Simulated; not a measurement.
Base system: CdTe in the zinc blende structure (space group F-43m, No. 216; a = 6.489 Å). Axes: x, y, z lie along the cube axes.

Calculations: PBEsol (PAW, no spin-orbit coupling).

Base values:

| Item | Value |
|---|---|
| Valley order | Γ 0.65 eV; L along ⟨111⟩ 1.74 eV |

It is then changed as follows: compressive biaxial strain of 0.42 % in the plane normal to [111], as in epitaxy on a mismatched substrate; the out-of-plane cell vector and the atoms relax.

**Question.** What does the calculation give for the in-plane stress and valley order after the change?

**Answer.** The mean in-plane stress (compression positive) comes out as +0.3 GPa; the valley order (the lowest conduction-band minima on the path, energy above the VBM, named in the base's zone) becomes Γ 0.65 eV; L along [1-11] 1.71 eV; L along [111] 1.78 eV (base: Γ 0.65 eV; L along ⟨111⟩ 1.74 eV).

With Te present, leaving out spin-orbit coupling can change the band edges. The levels and masses belong to the bands next to the band gap. No phonon test of stability was made.
